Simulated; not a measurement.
Starting geometry of a relaxation of a model of amorphous tellurium (Te56), as a machine-learned potential (CHGNet) left it. It is a model cell: composition and starting density were chosen by hand, and all elements were melted together.

```
CELL_PARAMETERS angstrom
     12.69098     0.00000     0.00000
      0.00000    12.69098     0.00000
      0.00000     0.00000    12.69098
ATOMIC_POSITIONS crystal
  Te 0.68077 0.78380 0.96287
  Te 0.14179 0.43902 0.32617
  Te 0.42242 0.38809 0.53656
  Te 0.23627 0.63456 0.36091
  Te 0.26680 0.20314 0.15678
  Te 0.87454 0.40458 0.74481
  Te 0.58613 0.05950 0.92098
  Te 0.76121 0.24283 0.51601
  Te 0.76140 0.46759 0.08640
  Te 0.50784 0.12981 0.34641
  Te 0.41614 0.56049 0.20871
  Te 0.05527 0.28099 0.72696
  Te 0.20707 0.24288 0.42895
  Te 0.43795 0.86902 0.75413
  Te 0.17078 0.09461 0.95176
  Te 0.27458 0.86511 0.33647
  Te 0.25269 0.09918 0.58639
  Te 0.75328 0.89542 0.17576
  Te 0.12850 0.89098 0.17019
  Te 0.18789 0.44696 0.65987
  Te 0.96241 0.79235 0.43366
  Te 0.60292 0.38044 0.84762
  Te 0.65325 0.19554 0.19476
  Te 0.32205 0.19297 0.82380
  Te 0.93218 0.19318 0.23673
  Te 0.92365 0.61993 0.14572
  Te 0.90632 0.95233 0.02500
  Te 0.78588 0.96703 0.69947
  Te 0.84127 0.13673 0.92385
  Te 0.28969 0.70991 0.62179
  Te 0.92398 0.30940 0.03777
  Te 0.10546 0.92292 0.82344
  Te 0.44055 0.96377 0.06022
  Te 0.46539 0.64878 0.73900
  Te 0.18104 0.40221 0.10047
  Te 0.99061 0.52116 0.59941
  Te 0.85902 0.38418 0.38207
  Te 0.04488 0.70070 0.86152
  Te 0.72763 0.95090 0.38762
  Te 0.76151 0.75842 0.63714
  Te 0.84170 0.61550 0.35300
  Te 0.03862 0.02061 0.32399
  Te 0.48328 0.82574 0.26552
  Te 0.81677 0.66405 0.83280
  Te 0.60961 0.18959 0.73943
  Te 0.47045 0.28429 0.11401
  Te 0.60604 0.49664 0.58743
  Te 0.34859 0.80174 0.94542
  Te 0.91514 0.10040 0.58269
  Te 0.54666 0.46750 0.36985
  Te 0.46356 0.04926 0.54615
  Te 0.58846 0.79449 0.45875
  Te 0.58476 0.60661 0.06235
  Te 0.09182 0.83092 0.60852
  Te 0.13379 0.62455 0.04916
  Te 0.38520 0.39693 0.88087
```

All values below come from PBE-D3(BJ), scalar-relativistic without spin-orbit coupling, PAW (unnamed code default set, large-core Te) (plane waves to 420 eV). Sampling: one k-point at (1/4, 1/4, 1/4); Fermi-Dirac width 0.05 eV; no spin polarisation. The cell may change its volume, not its shape.

Cut-offs for bonds: Te-Te 3.31 Å.

### Question
What does the relaxation do?

### Answer
The energy falls by 208 meV/atom in 54 steps, and the largest force component goes from 0.90 to 0.021 eV/Å. Self-consistency was reached. The volume changes by -11.9 %, to 1801.6 Å³ (the energy change holds a step of up to some meV/atom where a fresh plane-wave basis is taken at the new cell). Stress components of up to 0.8 GPa stay. Mean coordination at one set of cut-offs (metal atoms count anions alone where O, N, F or Cl are present): Te 2.54 to 4.00.

### Question
Which 12 atoms move most, and how (Å, apart from the cell's own change and a common shift)?

### Answer

| atom | dx | dy | dz |
|---|---|---|---|
| Te37 | -1.47 | -0.35 | -1.45 |
| Te50 | -0.74 | -1.38 | -0.44 |
| Te39 | -0.10 | 0.60 | 1.29 |
| Te41 | -1.17 | -0.59 | 0.33 |
| Te55 | 0.15 | 0.97 | 0.91 |
| Te49 | 0.61 | 0.21 | 1.17 |
| Te31 | 1.29 | 0.20 | -0.05 |
| Te7 | 0.57 | -0.52 | -1.01 |
| Te3 | -1.24 | -0.11 | -0.15 |
| Te23 | 0.27 | -0.97 | -0.73 |
| Te24 | -0.30 | 0.52 | -1.04 |
| Te40 | -0.92 | -0.48 | 0.54 |
